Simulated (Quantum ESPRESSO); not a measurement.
# Quantum ESPRESSO run on TiAu (Pmma, 4 atoms in the cell): self-consistent single point

Method of the run: PBEsol, GBRV 1.5 ultrasoft (PBESOL) pseudopotentials (plane waves; Quantum ESPRESSO 7.5).

The input file:

```fortran
&CONTROL
   calculation = 'scf'
   prefix = 'pwscf'
   outdir = './tmp/'
   pseudo_dir = './'
   verbosity = 'high'
   tprnfor = .true.
   tstress = .true.
/
&SYSTEM
   ibrav = 8
   A = 4.5416900000
   B = 2.9082020000
   C = 4.8688450000
   nat = 4
   ntyp = 2
   ecutwfc = 50
   ecutrho = 400
   occupations = 'smearing'
   smearing = 'fermi-dirac'
   degauss = 0.0036749
   nspin = 2
   starting_magnetization(1) = 0.083
/
&ELECTRONS
   conv_thr = 1.0d-10
   mixing_beta = 0.2
/
ATOMIC_SPECIES
Ti    47.8670  ti_pbesol_v1.4.uspp.F.UPF
Au   196.9666  au_pbesol_v1.uspp.F.UPF
ATOMIC_POSITIONS {bohr}
Ti    2.1456375607    0.0000000000    7.5463906954
Ti    6.4369126822    0.0000000000    1.6543928979
Au    2.1456375607    2.7478526475    2.9820659704
Au    6.4369126822    2.7478526475    6.2187176228
K_POINTS {automatic}
5 7 4  0 0 0
```

Output, abridged:

```
     G-vector sticks info
     --------------------
     sticks:   dense  smooth     PW     G-vecs:    dense   smooth      PW
     Sum        1513     751    225                58719    20731    3411

     bravais-lattice index     =            8
     lattice parameter (alat)  =       8.5826  a.u.
     unit-cell volume          =     433.9749 (a.u.)^3
     number of atoms/cell      =            4
     number of atomic types    =            2
     number of electrons       =        46.00
     number of Kohn-Sham states=           28
     kinetic-energy cutoff     =      50.0000  Ry
     charge density cutoff     =     400.0000  Ry
     scf convergence threshold =      1.0E-10
     mixing beta               =       0.2000
     number of iterations used =            8  plain     mixing
     Exchange-correlation= SLA  PW   PSX  PSC
                           (   1   4  10   8   0   0   0)

     crystal axes: (cart. coord. in units of alat)
               a(1) = (   1.000000   0.000000   0.000000 )
               a(2) = (   0.000000   0.640335   0.000000 )
               a(3) = (   0.000000   0.000000   1.072034 )

     reciprocal axes: (cart. coord. in units 2 pi/alat)
               b(1) = (  1.000000  0.000000  0.000000 )
               b(2) = (  0.000000  1.561683  0.000000 )
               b(3) = (  0.000000  0.000000  0.932806 )

     ./ti_pbesol_v1.4.uspp.F.UPF
     Pseudo is Ultrasoft + core correction, Zval = 12.0
     Using radial grid of  851 points,  6 beta functions with:
     Q(r) pseudized with  6 coefficients,  rinner =    1.000   1.000   1.000
                                                       1.000   1.000

     ./au_pbesol_v1.uspp.F.UPF
     Pseudo is Ultrasoft + core correction, Zval = 11.0
     Using radial grid of  985 points,  7 beta functions with:
     Q(r) pseudized with  6 coefficients,  rinner =    1.900   1.900   1.900
   [... lines left out ...]
         3        Au     tau(   3) = (   0.2500000   0.3201674   0.3474569  )
         4        Au     tau(   4) = (   0.7500000   0.3201674   0.7245769  )

   Crystallographic axes

     site n.     atom                  positions (cryst. coord.)
         1        Ti     tau(   1) = (  0.2500000  0.0000000  0.8201900  )
         2        Ti     tau(   2) = (  0.7500000  0.0000000  0.1798100  )
         3        Au     tau(   3) = (  0.2500000  0.5000000  0.3241100  )
         4        Au     tau(   4) = (  0.7500000  0.5000000  0.6758900  )

     number of k points=    36  Fermi-Dirac smearing, width (Ry)=  0.0037
                       cart. coord. in units 2pi/alat
        k(    1) = (   0.0000000   0.0000000   0.0000000), wk =   0.0071429
        k(    2) = (   0.0000000   0.0000000   0.2332016), wk =   0.0142857
        k(    3) = (   0.0000000   0.0000000  -0.4664032), wk =   0.0071429
   [... 33 lines left out ...]

     Dense  grid:    58719 G-vectors     FFT dimensions: (  60,  36,  60)

     Smooth grid:    20731 G-vectors     FFT dimensions: (  40,  25,  45)

     Initial potential from superposition of free atoms

     starting charge      43.9997, renormalised to      46.0000

     negative rho (up, down):  1.060E-03 8.942E-04
     Self-consistent Calculation

     iteration #  1     ecut=    50.00 Ry     beta= 0.20
     Davidson diagonalization with overlap

---- Real-time Memory Report at c_bands before calling an iterative solver
           383 MiB given to the printing process from OS
           133 MiB allocation reported by mallinfo(arena+hblkhd)
------------------
     ethr =  1.00E-02,  avg # of iterations =  2.0

     negative rho (up, down):  5.867E-04 5.934E-04

     total energy              =    -464.24028971 Ry
     estimated scf accuracy    <      15.55240740 Ry

     total magnetization       =     0.69 Bohr mag/cell
     absolute magnetization    =     1.22 Bohr mag/cell

     iteration #  2     ecut=    50.00 Ry     beta= 0.20
     Davidson diagonalization with overlap

---- Real-time Memory Report at c_bands before calling an iterative solver
           477 MiB given to the printing process from OS
           167 MiB allocation reported by mallinfo(arena+hblkhd)
------------------
     ethr =  1.00E-02,  avg # of iterations =  4.2

   [... lines left out ...]
------------------
     ethr =  1.66E-12,  avg # of iterations =  4.5

     negative rho (up, down):  3.479E-04 9.255E-04

     total energy              =    -467.91694348 Ry
     estimated scf accuracy    <          7.1E-10 Ry

     total magnetization       =     1.22 Bohr mag/cell
     absolute magnetization    =     1.25 Bohr mag/cell

     iteration # 25     ecut=    50.00 Ry     beta= 0.20
     Davidson diagonalization with overlap

---- Real-time Memory Report at c_bands before calling an iterative solver
           503 MiB given to the printing process from OS
           178 MiB allocation reported by mallinfo(arena+hblkhd)
------------------
     ethr =  1.54E-12,  avg # of iterations =  2.2

     negative rho (up, down):  3.479E-04 9.254E-04

     Magnetic moment per site  (integrated on atomic sphere of radius R)
     atom   1 (R=0.253)  charge= 10.3387  magn=  0.4895
     atom   2 (R=0.253)  charge= 10.3387  magn=  0.4895
     atom   3 (R=0.253)  charge=  9.2189  magn=  0.0135
     atom   4 (R=0.253)  charge=  9.2189  magn=  0.0135
     End of self-consistent calculation

 ------ SPIN UP ------------

          k = 0.0000 0.0000 0.0000 (  2579 PWs)   bands (ev):

   -41.1332 -41.0816 -17.6333 -17.5686 -17.4286 -17.3807 -17.2653 -17.2269
     6.7668   9.0607   9.1565   9.3445   9.4299  11.1351  11.2603  11.3333
    11.8054  11.9144  12.0170  12.9604  14.5063  15.3638  15.4637  15.6549
    15.6717  17.4919  17.8606  17.9582

     occupation numbers
     1.0000   1.0000   1.0000   1.0000   1.0000   1.0000   1.0000   1.0000
     1.0000   1.0000   1.0000   1.0000   1.0000   1.0000   1.0000   1.0000
     1.0000   1.0000   1.0000   1.0000   1.0000   1.0000   0.9999   0.9973
     0.9962   0.0000   0.0000   0.0000

          k = 0.0000 0.0000 0.2332 (  2607 PWs)   bands (ev):

   -41.1324 -41.0820 -17.6308 -17.5655 -17.4388 -17.3835 -17.2656 -17.2275
     7.1989   9.0806   9.3042   9.4671   9.6288  11.0454  11.1872  11.4693
    11.5602  11.8653  11.9570  12.1390  14.4973  15.2375  15.2467  15.5234
    15.5369  17.6004  17.6678  17.8169

     occupation numbers
     1.0000   1.0000   1.0000   1.0000   1.0000   1.0000   1.0000   1.0000
     1.0000   1.0000   1.0000   1.0000   1.0000   1.0000   1.0000   1.0000
     1.0000   1.0000   1.0000   1.0000   1.0000   1.0000   1.0000   0.9998
     0.9997   0.0000   0.0000   0.0000

   [... 34 blocks of this kind left out ...]

 ------ SPIN DOWN ----------

          k = 0.0000 0.0000 0.0000 (  2579 PWs)   bands (ev):

   -40.6719 -40.6217 -17.1246 -17.1031 -16.9908 -16.8585 -16.8492 -16.8109
     6.8829   9.1017   9.2062   9.4017   9.5008  11.1561  11.2839  11.3500
    11.8154  11.9460  12.0297  13.0592  14.7272  15.6126  16.0003  16.2488
    16.3882  18.0862  18.1491  18.2428

     occupation numbers
     1.0000   1.0000   1.0000   1.0000   1.0000   1.0000   1.0000   1.0000
     1.0000   1.0000   1.0000   1.0000   1.0000   1.0000   1.0000   1.0000
     1.0000   1.0000   1.0000   1.0000   1.0000   0.9988   0.2684   0.0025
     0.0002   0.0000   0.0000   0.0000

          k = 0.0000 0.0000 0.2332 (  2607 PWs)   bands (ev):

   -40.6711 -40.6221 -17.1215 -17.1006 -17.0014 -16.8613 -16.8495 -16.8114
   [... lines left out ...]
     the Fermi energy is    15.9502 ev
!    total energy              =    -467.91694348 Ry
   [... lines left out ...]
     smearing contrib. (-TS)   =      -0.00219809 Ry
     internal energy E=F+TS    =    -467.91474539 Ry

     The total energy is F=E-TS. E is the sum of the following terms:
     one-electron contribution =     -49.39129932 Ry
     hartree contribution      =      61.84728531 Ry
     xc contribution           =    -159.75319327 Ry
     ewald contribution        =    -320.61753811 Ry

     total magnetization       =     1.22 Bohr mag/cell
     absolute magnetization    =     1.25 Bohr mag/cell

     convergence has been achieved in  25 iterations

     negative rho (up, down):  3.479E-04 9.254E-04

     Forces acting on atoms (cartesian axes, Ry/au):

     atom    1 type  1   force =     0.00000000    0.00000000   -0.00716021
     atom    2 type  1   force =     0.00000000    0.00000000    0.00716021
     atom    3 type  2   force =     0.00000000    0.00000000   -0.00415799
     atom    4 type  2   force =     0.00000000    0.00000000    0.00415799

     Total force =     0.011710     Total SCF correction =     0.000014

     negative rho (up, down):  3.479E-04 9.254E-04
          total   stress  (Ry/bohr**3)                   (kbar)     P=       19.33
   0.00015248   0.00000000   0.00000000           22.43        0.00        0.00
   0.00000000   0.00009261   0.00000000            0.00       13.62        0.00
   0.00000000   0.00000000   0.00014903            0.00        0.00       21.92

   JOB DONE.
```

The run converged in 25 iterations.

The starting cell comes from a database of computed structures (which also holds hypothetical and non-ambient phases and stackings), without a prior relaxation at this level. Its lattice was rescaled by a random factor within 2.5 % of one. The magnetic order is the one reached from the typed start; others were not searched systematically.

Cost on one core of a shared machine: roughly 4 min.
